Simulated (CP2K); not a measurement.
## Short convergence ladders for a (110) slab of CdS (cut from a parent of space group no. 216; 8 atoms in the cell)

```
CELL_PARAMETERS angstrom
      5.79090     0.00000     0.00000
      0.00000     4.09478     0.00000
      0.00000     0.00000    20.14209
ATOMIC_POSITIONS crystal
  Cd 0.00000 0.25000 0.44918
  Cd 0.50000 0.75000 0.34753
  Cd 0.00000 0.25000 0.65247
  Cd 0.50000 0.75000 0.55083
  S  0.25000 0.25000 0.34753
  S  0.75000 0.75000 0.44918
  S  0.25000 0.25000 0.55083
  S  0.75000 0.75000 0.65247
```

Base method: PBE, GPW, DZVP-MOLOPT-SR-GTH basis, GTH-PBE potentials (GTH_POTENTIALS) in CP2K.

Base settings: CUTOFF = 500 Ry; REL_CUTOFF = 40 Ry; SMEAR/METHOD = FERMI_DIRAC; ELECTRONIC_TEMPERATURE = 232.09 K; KPOINTS/SCHEME = MONKHORST-PACK 2 3 1; GAMMA_CENTERED = T; XC_FUNCTIONAL = PBE; Cd/BASIS_SET = DZVP-MOLOPT-SR-GTH-q12; Cd/POTENTIAL = GTH-PBE-q12; S/BASIS_SET = DZVP-MOLOPT-SR-GTH-q6.

Core times come from one kind of shared machine, to one figure; runs under 30 s give none.

**The vacuum**

The mesh stays at the base's, so the ladder's end is converged at best in this setting alone.

Only quantities that move along the ladder and can be compared are tabulated; forces are left out, as grid noise moves with the cell; the gap is left out on so coarse a mesh.

| vacuum between outermost atoms (Å) | free energy less the last step's (meV/atom) | core time / last (rough) |
|---|---|---|
| 3.0 | -64.36 | 0.3 |
| 4.0 | -12.58 | – |
| 5.0 | -4.19 | – |
| 6.0 | -1.42 | – |
| 7.0 | -0.33 | – |
| 8.0 | -0.12 | 0.3 |
| 10.0 | 0.05 | 0.3 |
| 12.0 | -0.01 | 0.4 |
| 14.0 | 0.01 | 0.3 |
| 17.0 | -0.08 | 0.5 |
| 20.0 | 0.03 | 0.4 |
| 25.0 | 0.10 | 0.9 |
| 30.0 | 0.00 | 1 |

Smallest vacuum between outermost atoms (Å) that holds the free energy within 5 meV/atom of the last step, with all finer ones: 5.0; the step before is off by 13 meV/atom.

**The k-point mesh**

Moved along: GAMMA_CENTERED.

Only quantities that move along the ladder and can be compared are tabulated.

| KPOINTS/SCHEME | free energy less the last step's (meV/atom) | largest difference of a force vector from the last step's (eV/Å) |
|---|---|---|
| MONKHORST-PACK 1 2 1 | 100.47 | 0.292 |
| MONKHORST-PACK 2 2 1 | 89.43 | 0.167 |
| MONKHORST-PACK 2 3 1 | 16.78 | 0.031 |
| MONKHORST-PACK 3 3 1 | 15.88 | 0.030 |
| MONKHORST-PACK 3 4 1 | 3.82 | 0.008 |
| MONKHORST-PACK 4 5 1 | 1.02 | 0.002 |
| MONKHORST-PACK 4 6 1 | 0.35 | 0.001 |
| MONKHORST-PACK 5 7 1 | 0.12 | 0.000 |
| MONKHORST-PACK 6 8 1 | 0.04 | 0.000 |
| MONKHORST-PACK 7 9 1 | 0.02 | 0.000 |
| MONKHORST-PACK 8 11 1 | 0.00 | 0.000 |
| MONKHORST-PACK 9 13 1 | 0.00 | 0.000 |
| MONKHORST-PACK 11 15 1 | 0.00 | 0.000 |

Coarsest KPOINTS/SCHEME that holds the free energy within 0.5 meV/atom of the last step, with all finer ones: MONKHORST-PACK 4 6 1; the step before is off by 1.0 meV/atom.

Coarsest KPOINTS/SCHEME that holds the forces within 0.005 eV/Å of the last step, with all finer ones: MONKHORST-PACK 4 5 1; the step before is off by 0.008 eV/Å.

Two neighbours can agree and both be off: MONKHORST-PACK 2 3 1 and MONKHORST-PACK 3 3 1 differ by 0.90 meV/atom in the free energy, yet lie about 16 meV/atom from the last step.

**The cutoff of the density grid**

The mesh stays at the base's, so the ladder's end is converged at best in this setting alone.

Only quantities that move along the ladder and can be compared are tabulated; the gap is left out on so coarse a mesh.

| CUTOFF | largest difference of a force vector from the last step's (eV/Å) | core time / last (rough) |
|---|---|---|
| 250 Ry | 0.039 | – |
| 300 Ry | 0.018 | 0.2 |
| 350 Ry | 0.011 | 0.2 |
| 420 Ry | 0.003 | – |
| 500 Ry | 0.007 | 0.2 |
| 600 Ry | 0.002 | 0.3 |
| 750 Ry | 0.002 | 0.5 |
| 1000 Ry | 0.000 | 1 |

Coarsest CUTOFF that holds the forces within 0.005 eV/Å of the last step, with all finer ones: 600 Ry, at about 0.3 of the last step's time; the step before is off by 0.007 eV/Å.

On the base run: the starting cell has typed, rounded lattice constants, without a prior relaxation at this level. The slab is cut from that crystal, and its faces are unrelaxed. Its lattice was rescaled by up to half a per cent. Spin polarisation is off, though cut faces can carry moments; a gap of a slab can lie between surface states. Values carry the incompleteness of an atom-centred basis. In the base run, forces exceed 1 eV/Å.

Left out of this page: 1 run of the series outside the window shown, repeating another row's setting, or not comparable.
